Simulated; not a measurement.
The reference is MgO in the rock salt structure (space group Fm-3m, No. 225).

```
CELL_PARAMETERS angstrom
      0.00000     2.12687     2.12687
      2.12687     0.00000     2.12687
      2.12687     2.12687     0.00000
ATOMIC_POSITIONS crystal
  Mg 0.00000 0.00000 0.00000
  O  0.50000 0.50000 0.50000
```

Cartesian axes are those of the cell as printed.

All numbers come from PBE (PAW; 420 eV plane waves; no spin-orbit coupling).

Modification: uniaxial strain ε_zz = +0.50 %, all other strain components held at zero; the atoms relax in the strained cell.

Problem. Predict the stress tensor and what it implies for the stiffness.

Solution. Stress of the strained cell less that of the base (GPa, compression positive):
```
  -0.45    0.00    0.00
   0.00   -0.45    0.00
   0.00    0.00   -1.29
```

Then −Δσ_ii/ε with ε = 0.0050 gives relaxed-ion elastic constants: C33 ≈ 259 GPa, C13 ≈ 89 GPa and C23 ≈ 89 GPa.

Stability against distortions was not tested.
